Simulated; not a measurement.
Ba, response to strain

Start from Ba in the bcc (W type) structure (space group Im-3m, No. 229; a = 5.0241 Å; relaxed with 0.1 eV smearing). Axes: x, y, z lie along the cube axes.

Strains are applied to the cell and any free atomic positions relax; under biaxial strain the out-of-plane vector relaxes too.

Method: PBE (PAW, no spin-orbit coupling).

Candidates:
(a) uniaxial strain ε_yy = +0.44 %
(b) biaxial strain −4.36 %, plane normal [111], relaxed out of plane
(c) biaxial strain −1.59 %, plane normal [001], relaxed out of plane
(d) biaxial strain −4.84 %, plane normal [111], relaxed out of plane

Notes on the quantities. energy relative to the base: free energy F.

Question: Order them by energy relative to the base, highest first.

Answer: (d) biaxial strain −4.84 %, plane normal [111], relaxed out of plane (+23 meV/atom), (b) biaxial strain −4.36 %, plane normal [111], relaxed out of plane (+19 meV/atom), (c) biaxial strain −1.59 %, plane normal [001], relaxed out of plane (+0.9 meV/atom), (a) uniaxial strain ε_yy = +0.44 % (0.0 meV/atom)

Stability against distortions was not tested.
